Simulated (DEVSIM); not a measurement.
# Schottky contact on n-type In0.49Ga0.51P

Structure: Schottky contact on n-type In0.49Ga0.51P, at 300 K.

```tsv
layer (left to right)	material	thickness (μm)	Nd (cm⁻³)	τn (s)	τp (s)
1	In0.49Ga0.51P	2.30	2.1e16	1.6e-9	1.6e-9
```

Left contact: Schottky, work function 5.27 eV, emission velocity 1.7e6 cm/s. Right contact: ohmic. Voltage is applied to the left contact. Recombination: SRH at mid-gap, Auger. Mobility is constant in doping.

Constants are typed, rounded textbook-type inputs, not results; the design itself was drawn at random and stands for no fabricated device. Values at 300 K.

```csv
parameter,In0.49Ga0.51P
gap (eV),1.89
affinity (eV),4
permittivity,11.8
Nc (cm⁻³),9e17
Nv (cm⁻³),1.3e19
μn (cm²/Vs),1500
μp (cm²/Vs),80
Cn (cm⁶/s),3e-30
Cp (cm⁶/s),3e-30
```

Model (solved in DEVSIM): 1D drift-diffusion, Boltzmann statistics, complete ionisation; no tunnelling, impact ionisation, image-force lowering or self-heating. Metal contacts follow the ideal Schottky-Mott rule: no Fermi-level pinning, no interface dipoles.

| Quantity | Value |
|---|---|
| Potential step across the device at zero bias | 1.173 V |
| Largest field in the device at zero bias | 86000 V/cm |
| Dark forward voltage at 1 A/cm² | 0.950 V |
| Dark forward voltage at 100 A/cm² | 1.076 V |

Dark forward current:

(V (V), J (A/cm²)): (0.05, 4.9e-14); (0.10, 1.7e-13); (0.15, 5.2e-13); (0.20, 1.6e-12); (0.25, 5.3e-12); (0.30, 2.2e-11); (0.35, 1.1e-10); (0.40, 6.5e-10); (0.45, 4.2e-9); (0.50, 2.8e-8); (0.55, 1.9e-7); (0.60, 1.3e-6); (0.65, 9.2e-6); (0.70, 6.4e-5); (0.75, 0.00044); (0.80, 0.0030); (0.85, 0.021); (0.90, 0.14); (0.95, 1.00); (1.00, 6.8); (1.05, 43); (1.10, 220); (1.15, 670); (1.20, 1400); (1.25, 2200)

Dark reverse current:

```
V (V)  J (A/cm²)
-----  ---------
-0.04   -2.1e-14
-0.10   -4.2e-14
-0.20   -7.2e-14
-0.30   -9.9e-14
-0.40   -1.3e-13
-0.60   -1.8e-13
-0.80   -2.2e-13
-1.00   -2.7e-13
-1.30   -3.3e-13
-1.60   -3.8e-13
-2.00   -4.5e-13
```
